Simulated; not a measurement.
## Surface energy of the ZrC(100) slab, the mean of its two faces: levels of theory

This concerns the surface energy of the ZrC(100) slab, the mean of its two faces. Reaction: 4 ZrC (rock salt) → cell A.

A: a slab of ZrC (rock salt, Fm-3m) cut along (100), 8 atoms, oblique cell of 3.33 × 4.71 Å (11.1 Å²), symmetry P4/nmm, 7.0 Å thick under 16 Å of vacuum, in-plane vectors held at the crystal's; planes from bottom to top: ZrC × 4; all atoms within 0.5 Å of the crystal's sites, so no reconstruction; spin state with PBE: run without spin.

Setting: static, neutral cells (PAW) whose structures rest at the PBE level. The program runs with its default PAW set. Other levels take these structures. The lattices are those relaxed with PBE, so at other levels the solids can be strained, which can shift their values either way. A dispersion term was computed only with PBE (D3(BJ)) and r2SCAN (D4); the row PBE has it taken off.

```csv
Level,value (J/m²)
PBE,1.62
PBE+D3(BJ),2.18
LDA,2.00
PBEsol,[?]
RPBE,[?]
r2SCAN+D4,1.88
```

Question: Complete the blanks.

Answer: 
- PBEsol, value (J/m²): 1.86
- RPBE, value (J/m²): 1.43

The levels span 0.75 J/m², from RPBE (1.43) to PBE+D3(BJ) (2.18).

Rough cost of one single point on cell A, against PBEsol's on the same shared machine and with each level's own mesh and cutoff: r2SCAN about 2 times.
